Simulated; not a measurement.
## TiB2 under a change: uniaxial strain ε_yy = +2.41 %

Consider TiB2 (space group P6/mmm, No. 191; a = 3.0320 Å, c = 3.2244 Å). Axes: x lies along a and z along c of the hexagonal cell.

Now apply this change: uniaxial strain ε_yy = +2.41 %, all other strain components held at zero; the atoms relax in the strained cell.

The values are results of plane-wave PAW DFT at the PBE level (unnamed code 420 eV), no SOC, not measurements. Settings: 18×18×14 k-points, 0.05 eV Fermi–Dirac smearing.

| quantity | base | changed | shift |
|---|---|---|---|
| volume per atom | 8.56 Å³ | 8.76 Å³ | +0.206 Å³ |
| space group | P6/mmm (No. 191) | Cmmm (No. 65) | – |
| shortest interatomic distance | 1.751 Å | 1.763 Å | +0.012 Å |
| energy relative to the base (free energy F) | 0 meV/atom | +9.6 meV/atom | +9.6 meV/atom |
| pressure (mean of the normal stresses, compression positive) | 0.0 GPa | -6.1 GPa | -6.1 GPa |
| band gap | zero | zero | – |
| stress (xx, yy, zz, yz, xz, xy; compression positive) (rough) | – | (-1.5, -14.6, -2.2, 0.0, 0.0, 0.0) GPa | – |

Cost of the whole job for the changed cell (relaxation, final SCF and bands): around 40 core-seconds (rough).

Without a gap, meshes like the base's 18×18×14 leave anisotropic stresses uncertain by several tenths of a GPa, and small strain energies with them. Stability against distortions was not tested. All final runs are without spin polarisation.
